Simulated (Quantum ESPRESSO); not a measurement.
Quantum ESPRESSO is run on TiS₂ (P-3m1, 3 atoms in the cell), and the run fails. The aim is a self-consistent single point with DFT, PBEsol, plane waves, GBRV 1.5 ultrasoft (PBESOL) pseudopotentials.

Cell that was meant: a = 3.4359 Å, b = 3.4359 Å, c = 5.7433 Å, α = 90.00°, β = 90.00°, γ = 120.00°.

Part of the input:

```fortran
  calculation = 'scf',
  prefix = 'run',
  outdir = './tmp',
  pseudo_dir = './pseudo/',
  tprnfor = .true.,
  tstress = .true.,
/
```

Output, abridged:

```
 %%%%%%%%%%%%%%%%%%%%%%%%%%%%%%%%%%%%%%%%%%%%%%%%%%%%%%%%%%%%%%%%%%%%%%%%%%%%%%
     Error in routine readpp (1):
     file ./pseudo/ti_pbesol_v1.4.uspp.F.UPF not found
 %%%%%%%%%%%%%%%%%%%%%%%%%%%%%%%%%%%%%%%%%%%%%%%%%%%%%%%%%%%%%%%%%%%%%%%%%%%%%%

     stopping ...
```

Task: From the messages shown, name the fault and mend the input.

Result: The fault is a wrong folder for the potentials. The files are not in the folder that the input names. To fix it, correct the folder. The program stopped before any SCF iteration.

An input that runs soundly differs in these lines (not the only fix; some lines may just follow from the change or write a value another way):
```diff
-  pseudo_dir = './pseudo/',
+  pseudo_dir = './',
```

With that input, the run converged in 13 iterations: free energy E − TS -2278.4117 eV; Fermi level (on the code's own zero) 7.44 eV; pressure -5.50 GPa; largest force (vector length) 0.521 eV/Å (DFT, PBEsol, plane waves, GBRV 1.5 ultrasoft (PBESOL) pseudopotentials).

On the sound input: the starting cell has typed, rounded lattice constants, without a prior relaxation at this level. Its lattice was rescaled by a random factor within 2.5 % of one. Spin polarisation is off, so a magnetic state, if there is one, cannot be reached. With a pressure of about -6 GPa the cell is away from its equilibrium volume at this level.
